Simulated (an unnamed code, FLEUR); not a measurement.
A FLEUR input for a self-consistent single point of Mg3CdO4 (Pm-3m, 8 atoms in the cell) (DFT, PBEsol, all-electron FLAPW (FLEUR), scalar-relativistic valence with spin-orbit coupling in second variation):

Input of the input generator:

```
Mg3CdO4 FLAPW
&input film=f /
1.0000000000 0.0000000000 0.0000000000
0.0000000000 1.0000000000 0.0000000000
0.0000000000 0.0000000000 1.0000000000
8.4029317748
1.0 1.0 1.0

8
12 0.0000000000 0.5000000000 0.5000000000
12 0.5000000000 0.0000000000 0.5000000000
12 0.5000000000 0.5000000000 0.0000000000
48 0.0000000000 0.0000000000 0.0000000000
8 0.5000000000 0.0000000000 0.0000000000
8 0.0000000000 0.5000000000 0.0000000000
8 0.0000000000 0.0000000000 0.5000000000
8 0.5000000000 0.5000000000 0.5000000000

&comp jspins=1 /
&exco xctyp='PBEs' /
&kpt div1=6 div2=6 div3=6 gamma=t /
&soc 0.0 0.0 /
&end /
```

```xml
<?xml version="1.0" encoding="UTF-8" standalone="no"?>
<fleurInput fleurInputVersion="0.39">
   <comment>
      Mg3CdO4 FLAPW                                                                                       
   </comment>
   <calculationSetup>
      <cutoffs Kmax="4.4" Gmax="17.6" GmaxXC="17.6" numbands="0"/>
      <scfLoop itmax="60" minDistance="0.00001" maxIterBroyd="15" imix="Anderson" alpha="0.05" precondParam="0.0" spinf="2.0"/>
      <coreElectrons ctail="T" frcor="F" kcrel="0" coretail_lmax="0"/>
      <xcFunctional name="PBEs" relativisticCorrections="F"/>
      <magnetism jspins="1"/>
      <soc l_soc="T" theta="0.0" phi="0.0" spav="F"/>
      <expertModes spex="0" secvar="F"/>
      <geometryOptimization l_f="F" forcealpha="1.0" forcemix="BFGS" epsdisp="0.00001" epsforce="0.00001"/>
      <ldaU l_linMix="F" mixParam="0.05" spinf="1.0"/>
   </calculationSetup>
   <cell>
      <bzIntegration valenceElectrons="72.0" mode="hist" fermiSmearingEnergy="0.0001">
         <kPointListSelection listName="default-1"/>
         <!-- k-points included here -->
         <xi:include xmlns:xi="http://www.w3.org/2001/XInclude" href="kpts.xml"> </xi:include>
      </bzIntegration>
      <!-- symmetry operations included here -->
      <xi:include xmlns:xi="http://www.w3.org/2001/XInclude" href="sym.xml"> </xi:include>
      <bulkLattice scale="1.0">
         <bravaisMatrix>
            <row-1>    8.4029317748000008     0.0000000000000000     0.0000000000000000</row-1>
            <row-2>    0.0000000000000000     8.4029317748000008     0.0000000000000000</row-2>
            <row-3>    0.0000000000000000     0.0000000000000000     8.4029317748000008</row-3>
         </bravaisMatrix>
      </bulkLattice>
   </cell>
   <atomSpecies>
      <species name="Magnesium (Mg)" element="Mg" atomicNumber="12">
         <mtSphere radius="2.10" gridPoints="725" logIncrement="0.016"/>
         <atomicCutoffs lmax="8" lnonsphr="6"/>
         <electronConfig flipSpins="F">
            <coreConfig>(1s1/2)</coreConfig>
            <valenceConfig>(2s1/2) (2p1/2) (2p3/2) (3s1/2)</valenceConfig>
         </electronConfig>
         <energyParameters s="3" p="3" d="3" f="4"/>
         <lo type="SCLO" l="0" n="2" eDeriv="0"/>
         <lo type="SCLO" l="1" n="2" eDeriv="0"/>
      </species>
      <species name="Cadmium (Cd)" element="Cd" atomicNumber="48">
         <mtSphere radius="2.10" gridPoints="725" logIncrement="0.018"/>
         <atomicCutoffs lmax="8" lnonsphr="6"/>
         <electronConfig flipSpins="F">
            <coreConfig>(1s1/2) (2s1/2) (2p1/2) (2p3/2) (3s1/2) (3p1/2) (3p3/2) (4s1/2) (3d3/2) (3d5/2)</coreConfig>
            <valenceConfig>(4p1/2) (4p3/2) (5s1/2) (4d3/2) (4d5/2)</valenceConfig>
         </electronConfig>
         <energyParameters s="5" p="5" d="4" f="4"/>
         <lo type="SCLO" l="1" n="4" eDeriv="0"/>
         <lo type="HELO" l="2" n="5" eDeriv="0"/>
      </species>
      <species name="Oxygen (O)" element="O" atomicNumber="8">
         <mtSphere radius="1.82" gridPoints="629" logIncrement="0.017"/>
         <atomicCutoffs lmax="8" lnonsphr="6"/>
         <electronConfig flipSpins="F">
            <coreConfig>(1s1/2)</coreConfig>
            <valenceConfig>(2s1/2) (2p1/2) (2p3/2)</valenceConfig>
            <stateOccupation state="(2p1/2)" spinUp="0.6666666666667" spinDown="0.6666666666667"/>
            <stateOccupation state="(2p3/2)" spinUp="1.3333333333333" spinDown="1.3333333333333"/>
         </electronConfig>
         <energyParameters s="2" p="2" d="3" f="4"/>
      </species>
   </atomSpecies>
   <atomGroups>
      <atomGroup species="Magnesium (Mg)">
         <relPos label="                   1">.0000000000 1.000/2.000 1.000/2.000</relPos>
         <relPos label="                   2">1.000/2.000 .0000000000 1.000/2.000</relPos>
         <force calculate="T" relaxXYZ="TTT"/>
      </atomGroup>
      <atomGroup species="Magnesium (Mg)">
         <relPos label="                   3">1.000/2.000 1.000/2.000 .0000000000</relPos>
         <force calculate="T" relaxXYZ="TTT"/>
      </atomGroup>
      <atomGroup species="Cadmium (Cd)">
         <relPos label="                   4">.0000000000 .0000000000 .0000000000</relPos>
         <force calculate="T" relaxXYZ="TTT"/>
      </atomGroup>
      <atomGroup species="Oxygen (O)">
         <relPos label="                   5">1.000/2.000 .0000000000 .0000000000</relPos>
         <relPos label="                   6">.0000000000 1.000/2.000 .0000000000</relPos>
         <force calculate="T" relaxXYZ="TTT"/>
      </atomGroup>
      <atomGroup species="Oxygen (O)">
         <relPos label="                   7">.0000000000 .0000000000 1.000/2.000</relPos>
         <force calculate="T" relaxXYZ="TTT"/>
      </atomGroup>
      <atomGroup species="Oxygen (O)">
         <relPos label="                   8">1.000/2.000 1.000/2.000 1.000/2.000</relPos>
         <force calculate="T" relaxXYZ="TTT"/>
      </atomGroup>
   </atomGroups>
   <output dos="F" band="F" slice="F">
      <checks vchk="F" cdinf="F"/>
      <bandDOS minEnergy="-.5*Htr" maxEnergy="0.5*Htr" sigma="0.015" storeEVData="T"/>
      <vacuumDOS vacdos="F" integ="F" star="F" nstars="0" locx1="0.0" locy1="0.0" locx2="0.0" locy2="0.0" nstm="0" tworkf="0.0"/>
      <unfoldingBand unfoldBand="F" supercellX="1" supercellY="1" supercellZ="1"/>
      <plotting iplot="0" polar="F">
         <plot TwoD="T" vec1="  1.0  0.0  0.0" vec2="  0.0  1.0  0.0" vec3="  0.0  0.0  1.0" zero="  0.0  0.0  0.0" file="plot"/>
      </plotting>
      <chargeDensitySlicing numkpt="0" minEigenval="0.0" maxEigenval="0.0" nnne="0" pallst="F"/>
      <specialOutput eonly="F"/>
      <magneticCircularDichroism mcd="F" energyLo="-10.0" energyUp="0.0"/>
   </output>
  <!-- We include the file relax.xml here to enable relaxations (see documentation) -->
  <xi:include xmlns:xi="http://www.w3.org/2001/XInclude" href="relax.xml"> <xi:fallback/> </xi:include>
</fleurInput>
```

Q: Write the same calculation as an input for the unnamed code.

A: One input that does it (others would too):

Unnamed-code input:
```yaml
crystal:
  lattice:
    - [4.446640, 0.000000, 0.000000]
    - [0.000000, 4.446640, 0.000000]
    - [0.000000, 0.000000, 4.446640]
  atoms:
    - { symbol: Mg, position: [0.000000, 0.500000, 0.500000] }
    - { symbol: Mg, position: [0.500000, 0.000000, 0.500000] }
    - { symbol: Mg, position: [0.500000, 0.500000, 0.000000] }
    - { symbol: Cd, position: [0.000000, 0.000000, 0.000000] }
    - { symbol: O, position: [0.500000, 0.000000, 0.000000] }
    - { symbol: O, position: [0.000000, 0.500000, 0.000000] }
    - { symbol: O, position: [0.000000, 0.000000, 0.500000] }
    - { symbol: O, position: [0.500000, 0.500000, 0.500000] }
basis:
  ecutwfc: 30.9 Ry
kpoints:
  mp_grid:
    grid: [6, 6, 6]
hamiltonian:
  xc: pbesol
  pseudopotentials:
    paw: { folder: ./paw }
    kind: paw_fr
magnetization:
  noncollinear: true
  spin_orbit: true
scf:
  occupations:
    method: fixed
output:
  forces: true
  eigenvalues: true
  stress: true
```

Basis settings and potentials, where a program has them, do not carry over. This input uses DFT, PBEsol with spin-orbit coupling, plane waves, PAW files made with PBE. Both were run: gap on the mesh 1.050 eV in FLEUR and 0.970 in the unnamed code.

On FLEUR: the starting cell comes from a database of computed structures (which also holds hypothetical and non-ambient phases and stackings), without a prior relaxation at this level. Values depend on the basis (sphere radii, cutoffs, local orbitals), which need not be converged.

On the unnamed code: the starting cell comes from a database of computed structures (which also holds hypothetical and non-ambient phases and stackings), without a prior relaxation at this level. With a pressure of about -5 GPa the cell is away from its equilibrium volume at this level.
